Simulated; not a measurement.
Consider TiC in the rock salt structure (space group Fm-3m, No. 225; a = 4.2934 Å; relaxed with 0.1 eV smearing).

Structures relaxed with PBEsol, without spin-orbit coupling.

Base:

Simulated powder pattern, Cu Kα1, λ = 1.54056 Å (kinematic, ideal powder, no thermal factors, no anomalous dispersion; the 8 strongest lines at most, above 2 %, up to 2θ = 90°):

```tsv
2θ (°)	I/Imax (%)	hkl
36.21	87	(111)
42.06	100	(200)
60.99	57	(220)
73.03	30	(311)
76.85	18	(222)
```

The change: an isotropic linear strain of +4.47 %, atoms relaxed at fixed cell.

Task: Where do the lines fall after the change?

Result: 
Simulated powder pattern, Cu Kα1, λ = 1.54056 Å (kinematic, ideal powder, no thermal factors, no anomalous dispersion; the 8 strongest lines at most, above 2 %, up to 2θ = 90°):

```json
[
 {"2θ (°)": "34.61", "I/Imax (%)": "85", "hkl": "(111)"},
 {"2θ (°)": "40.18", "I/Imax (%)": "100", "hkl": "(200)"},
 {"2θ (°)": "58.12", "I/Imax (%)": "58", "hkl": "(220)"},
 {"2θ (°)": "69.44", "I/Imax (%)": "30", "hkl": "(311)"},
 {"2θ (°)": "73.01", "I/Imax (%)": "18", "hkl": "(222)"},
 {"2θ (°)": "86.78", "I/Imax (%)": "8.2", "hkl": "(400)"}
]
```

The indices refer to the base's conventional cell; one index is shown for lines that coincide.

Whether these cells are dynamically stable was not tested. The final runs are not spin-polarised.
